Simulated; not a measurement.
Band offset of ZnS/ZnSe (001) on ZnSe by the potential line-up, from a (001) superlattice of 16 double layers of ZnS and 4 of ZnSe (both in the zinc blende type), in-plane lattice that of ZnSe; the cell holds Zn20S16Se4. Offsets are the edge of ZnSe less that of ZnS.

Values marked by level come from PBE (plane waves to 420 eV, PAW); r2SCAN (plane waves to 500 eV, PAW); HSE06 (plane waves to 420 eV, PAW). Geometries and values that name no level are of the first. Scalar-relativistic, without spin–orbit coupling; PBE gaps are too small against experiment. Its k-point mesh 6×6×1, Fermi–Dirac width 0.01 eV. HSE06 ran on meshes of its own (5×5×4); its edges and gaps are taken over the mesh and over extra points off it, mostly where PBE has its edges.

```
quantity (eV)                                          ZnS   ZnSe
---------------------------------------------------  -----  -----
valence edge over the bulk's mean potential (HSE06)  1.334  0.737
conduction edge over the same (HSE06)                4.123  2.991
```

In the superlattice the mean electrostatic potential energy in ZnSe lies +0.857 eV against that in ZnS (PBE).

**Question.** Work out the offsets.

**Answer.** Valence: 0.737 − (1.334) + (+0.857) = +0.26 eV. Conduction: 2.991 − (4.123) + (+0.857) = -0.27 eV.
